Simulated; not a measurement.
The parent structure is CdS in the zinc blende structure (space group F-43m, No. 216; a = 5.825 Å).

It is then changed as follows: every lattice vector is shortened by 0.73 %; the atoms relax in the strained cell.

Levels (PAW, earlier PAW set): PBEsol (420 eV, no spin-orbit coupling); r2SCAN (500 eV, spin-orbit coupling left out); HSE06 (420 eV, spin-orbit coupling left out); PBEsol+SOC (420 eV, noncollinear with spin-orbit coupling); HSE06+SOC (420 eV, with spin-orbit coupling).

One geometry, relaxed with PBEsol, under each level:

Notes on the quantities. hole mass: degenerate bands, along [100].

The valence-band top lists the three highest levels at Γ (Kramers pairs under SOC), from the VBM.

| level | band gap | lowest conduction level above the VBM at special points | valence-band top at Γ | electron mass | hole mass | pressure |
|---|---|---|---|---|---|---|
| PBEsol | 1.05 eV | Γ 1.05 eV; L 2.92 eV; X 3.35 eV; U 4.09 eV | 0.00, 0.00, 0.00 eV | 0.12 mₑ (at Γ) | 0.12, 0.73, 0.73 mₑ (at Γ) | 1.42 GPa |
| r2SCAN | 1.65 eV | Γ 1.65 eV; L 3.51 eV; X 3.81 eV; U 4.59 eV | – | 0.16 mₑ (at Γ) | 0.17, 0.73, 0.73 mₑ (at Γ) | 3.36 GPa |
| HSE06 | 2.23 eV | Γ 2.23 eV; L 4.15 eV; X 4.41 eV | – | – | – | – |
| PBEsol+SOC | 1.04 eV | Γ 1.04 eV; L 2.90 eV; X 3.33 eV; U 4.07 eV | 0.00, 0.00, -0.04 eV | 0.12 mₑ (at Γ) | 0.16, 0.88 mₑ (at Γ) | 1.36 GPa |
| HSE06+SOC | 2.20 eV | Γ 2.20 eV; L 4.13 eV; X 4.39 eV | 0.00, 0.00, -0.06 eV | – | – | – |

Single points use the geometry relaxed with PBEsol. Their cutoffs differ, which shifts pressures a little. The spin-orbit shifts are approximate. Effective masses come from finite differences of ±0.01 Å⁻¹. No phonon test of stability was made.
